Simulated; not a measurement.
# an ordered model of crystalline InGaZnO4 (ordered Ga and Zn layers): the defect H interstitial

The numbers are results of PBE, PAW (plane waves to 420 eV), not measurements. Cell: 189 sites, 3×3×1 repeats of a cell of 21 atoms; final energies on a 2×2×1 Γ-centred mesh. Site at the start: void with 3O2Zn nearest. The +1 cell carries a point-charge image correction with potential alignment at far atoms. Dielectric constants: PBE linear response of the host. Host gap at this level: 1.11 eV. Finite-size and sampling errors can reach tenths of an eV here. Levels are measured in PBE's own, too narrow, gap. Spin–orbit coupling is left out. Each state is the lowest found from its start.

The name describes the start; the neighbours show where the atoms ended.

Charges with a result: +1, 0, −1. Others weren't obtained, and one of them could lie lower, also by skipping a charge.

| charge | moment (μB) | point group | largest move off a lattice site (Å) | neighbours of the last H atom of the defect at the end (Å) | image correction with alignment (eV) |
|---|---|---|---|---|---|
| +1 | not spin-polarised | Cs | 0.45 | O 0.98, Zn 2.23, O 2.33, O 2.35, In 2.45, In 2.46 | 0.09 |
| 0* | quenched | Cs | 0.46 | O 0.98, Zn 2.24, O 2.33, O 2.33, In 2.45, In 2.46 | – |
| −1* | not spin-polarised | – | 0.46 | O 0.98, Zn 2.24, O 2.32, O 2.34, In 2.45, In 2.46 | – |

* At this level the carrier isn't localised at the defect: at charge 0 electrons occupy the conduction band; at charge −1 electrons occupy the conduction band. Such a state is shallow or no state of the defect, and this cell gives it no level.

Point groups are those of the whole cell at tolerances of 0.03 and 0.1 Å ("near" where only the looser one holds); none is given for unsettled states.

Starting moments that weren't kept: charge 0 began with 1 μB and ended with 0.0.

No other site or start that was run ended lower by more than 0.1 eV.

Flagged in the runs: a doubtful potential alignment, a host whose relaxation on this sampling wasn't shown to rest, a strain field that reaches the edge of the cell.
